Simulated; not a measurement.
## A computed series for VO2: pressure series

The reference is VO2 in the rutile structure (space group P4_2/mnm, No. 136; a = 4.584 Å, c = 2.839 Å; ferromagnetic).

Cell and atoms are relaxed at each pressure.

Method: DFT with PBE, PAW potentials and a 420 eV plane-wave cutoff, no spin-orbit coupling, earlier PAW set.

```tsv
pressure (GPa)	volume per atom (Å³/atom)
-2	10.034
-1	9.988
0	9.943
0.9	9.904
2.1	9.853
4.5	9.756
9	?
22.5	9.166
30	8.968
```

Task: Fit the third-order Birch–Murnaghan form P(V) = (3B₀/2)[(V₀/V)^(7/3) − (V₀/V)^(5/3)]·[1 + (3/4)(B₀′ − 4)((V₀/V)^(2/3) − 1)] (squares taken in P) to the rows shown and predict the withheld row.

Result: Least squares on the printed values gives V₀ = 9.943 Å³/atom, B₀ = 227 GPa, B₀′ = 4.8; this predicts 9.589 Å³/atom, and the run gives 9.589 Å³/atom, in agreement.

The magnetic state is the one reached from the starting moments; the real material's order can differ, and small cells can't hold many antiferromagnetic ones. Load acts through the strain it causes; cell and atoms are relaxed under it. No phonon test of stability was made. Competing high-pressure phases were not computed. No Hubbard U is applied, and correlation can decide whether such a compound is a metal. The base started in Pnnm and relaxed to P4_2/mnm at this level.
